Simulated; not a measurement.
Start of a relaxation of rock-salt NbN (0 0 1) on zinc-blende InAs (0 0 1) (film strained to the substrate, started from cuts of the bulks and a machine-learned relaxation; slabs As6In5 and N12Nb12, which can lie off the formulas), prepared with a machine-learned potential:

```yaml
crystal:
  lattice:
    - [4.37394, 0.00000, 0.02468]
    - [0.00000, 4.37394, -0.00907]
    - [0.90565, -0.79383, 31.62669]
  atoms:
    - { symbol: As, position: [0.99286, 0.51131, 0.13759] }
    - { symbol: As, position: [0.64142, 0.94868, 0.03860] }
    - { symbol: As, position: [0.93862, 0.55554, 0.33391] }
    - { symbol: As, position: [0.46078, 0.03696, 0.23584] }
    - { symbol: As, position: [0.84453, 0.60145, 0.53220] }
    - { symbol: As, position: [0.40851, 0.07209, 0.43170] }
    - { symbol: In, position: [0.97224, 0.02472, 0.18650] }
    - { symbol: In, position: [0.50259, 0.46174, 0.08821] }
    - { symbol: In, position: [0.92339, 0.06496, 0.38279] }
    - { symbol: In, position: [0.45125, 0.54699, 0.28488] }
    - { symbol: In, position: [0.37867, 0.58119, 0.48023] }
    - { symbol: N, position: [0.49040, 0.61370, 0.67183] }
    - { symbol: N, position: [0.98319, 0.10948, 0.66921] }
    - { symbol: N, position: [0.00873, 0.59829, 0.61416] }
    - { symbol: N, position: [0.48334, 0.09826, 0.60654] }
    - { symbol: N, position: [0.44900, 0.64288, 0.81625] }
    - { symbol: N, position: [0.94663, 0.13473, 0.81534] }
    - { symbol: N, position: [0.96075, 0.62713, 0.75456] }
    - { symbol: N, position: [0.46184, 0.12079, 0.75228] }
    - { symbol: N, position: [0.39310, 0.66238, 0.95861] }
    - { symbol: N, position: [0.91109, 0.18853, 0.95780] }
    - { symbol: N, position: [0.90913, 0.67597, 0.89805] }
    - { symbol: N, position: [0.42059, 0.15573, 0.89787] }
    - { symbol: Nb, position: [0.98758, 0.61140, 0.68208] }
    - { symbol: Nb, position: [0.48273, 0.11451, 0.67725] }
    - { symbol: Nb, position: [0.50935, 0.59677, 0.60177] }
    - { symbol: Nb, position: [0.97320, 0.09461, 0.59708] }
    - { symbol: Nb, position: [0.94780, 0.63453, 0.82696] }
    - { symbol: Nb, position: [0.44431, 0.14622, 0.82549] }
    - { symbol: Nb, position: [0.46267, 0.61845, 0.74359] }
    - { symbol: Nb, position: [0.96465, 0.12530, 0.74257] }
    - { symbol: Nb, position: [0.89177, 0.69157, 0.96930] }
    - { symbol: Nb, position: [0.40860, 0.16293, 0.96966] }
    - { symbol: Nb, position: [0.41159, 0.65467, 0.89019] }
    - { symbol: Nb, position: [0.92306, 0.17557, 0.88935] }
```

These are PBE (plane waves to 420 eV, PAW) values and carry that method's errors. Scalar-relativistic, without spin–orbit coupling; the runs are not spin-polarised. Its k-point mesh 7×7×1, Fermi–Dirac width 0.05 eV.

Held fixed: cell quantities a, b, gamma; free forces relaxed under 0.04 eV/Å.

**Question.** What does it relax into, and how much energy is released?

**Answer.** The energy falls by 1.107 eV, and the end has space group P1.

```yaml
crystal:
  lattice:
    - [4.37134, 0.00168, 0.15286]
    - [0.00196, 4.37267, -0.10560]
    - [1.83112, -1.49100, 31.71719]
  atoms:
    - { symbol: As, position: [0.15364, 0.36784, 0.14102] }
    - { symbol: As, position: [0.72301, 0.81706, 0.04341] }
    - { symbol: As, position: [0.02030, 0.47042, 0.33696] }
    - { symbol: As, position: [0.58635, 0.91940, 0.23903] }
    - { symbol: As, position: [0.91511, 0.56723, 0.53485] }
    - { symbol: As, position: [0.44664, 0.02281, 0.43503] }
    - { symbol: In, position: [0.11959, 0.89328, 0.18985] }
    - { symbol: In, position: [0.68724, 0.34211, 0.09156] }
    - { symbol: In, position: [0.97917, 0.99567, 0.38570] }
    - { symbol: In, position: [0.55380, 0.44477, 0.28778] }
    - { symbol: In, position: [0.46244, 0.54809, 0.48334] }
    - { symbol: N, position: [0.51273, 0.63675, 0.67411] }
    - { symbol: N, position: [0.96591, 0.10818, 0.67293] }
    - { symbol: N, position: [0.03239, 0.59168, 0.61516] }
    - { symbol: N, position: [0.50050, 0.08702, 0.60174] }
    - { symbol: N, position: [0.39019, 0.70184, 0.81423] }
    - { symbol: N, position: [0.87916, 0.19074, 0.81656] }
    - { symbol: N, position: [0.91195, 0.66950, 0.75284] }
    - { symbol: N, position: [0.43272, 0.15898, 0.75098] }
    - { symbol: N, position: [0.28392, 0.76424, 0.95666] }
    - { symbol: N, position: [0.78008, 0.27177, 0.96229] }
    - { symbol: N, position: [0.80740, 0.74828, 0.89161] }
    - { symbol: N, position: [0.36275, 0.20303, 0.89072] }
    - { symbol: Nb, position: [0.00856, 0.61180, 0.68223] }
    - { symbol: Nb, position: [0.46388, 0.13508, 0.67240] }
    - { symbol: Nb, position: [0.51692, 0.58725, 0.60693] }
    - { symbol: Nb, position: [0.99839, 0.08981, 0.60178] }
    - { symbol: Nb, position: [0.88756, 0.69317, 0.82270] }
    - { symbol: Nb, position: [0.37116, 0.21126, 0.82277] }
    - { symbol: Nb, position: [0.41492, 0.65265, 0.74328] }
    - { symbol: Nb, position: [0.93677, 0.16788, 0.74393] }
    - { symbol: Nb, position: [0.78319, 0.76987, 0.96319] }
    - { symbol: Nb, position: [0.28000, 0.27058, 0.95525] }
    - { symbol: Nb, position: [0.31361, 0.70060, 0.88631] }
    - { symbol: Nb, position: [0.85801, 0.24944, 0.89117] }
```
